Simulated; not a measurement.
## Au on the Ga site (wurtzite GaN host)

All values below come from PBE, PAW (plane waves to 420 eV). The supercell holds 96 host sites (3×2×2 repeats of a cell of 8 atoms), with a 2×2×2 shifted k-point sampling for the final energies. Site at the start: the Ga site. Charged cells carry a point-charge image correction with potential alignment at far atoms. Dielectric constants: PBE linear response of the host. Host gap at this level: 1.71 eV. These values are not converged in cell size to better than tenths of an eV. The semilocal functional narrows the gap, so deep levels can fall outside it. Spin–orbit coupling is left out, which matters for these heavy elements. Each state is the lowest found from its start.

Charges with a result: +1, 0, −1, −2. Others weren't obtained, and one of them could lie lower, also by skipping a charge.

| charge | moment (μB) | largest move off a lattice site (Å) | image correction with alignment (eV) | above the lowest spin state (eV) |
|---|---|---|---|---|
| +1 | 3.0 | 0.18 | 0.31 | 0.00 |
| 0 | 2.0 | 0.29 | 0.00 | 0.00 |
| 0 | not spin-polarised | 0.38 | 0.00 | 0.03 |
| −1† | 1.0 | 0.36 | 0.02 | 0.00 |
| −2† | not spin-polarised | 0.40 | 0.36 | 0.00 |

† Not settled in this cell, so no level is given: charge −1: a level filled in part; charge −2: level within 0.1 eV of a band edge or past it.

Starting moments that weren't kept: charge +1 began with 1 μB and ended with 3.0.

Transition levels above the valence-band maximum: ε(+1/0) = 0.33 eV. With a charge missing or unsettled, these needn't be thermodynamic levels.

Flagged in the runs: a host whose relaxation on this sampling wasn't shown to rest, a strain field that reaches the edge of the cell.
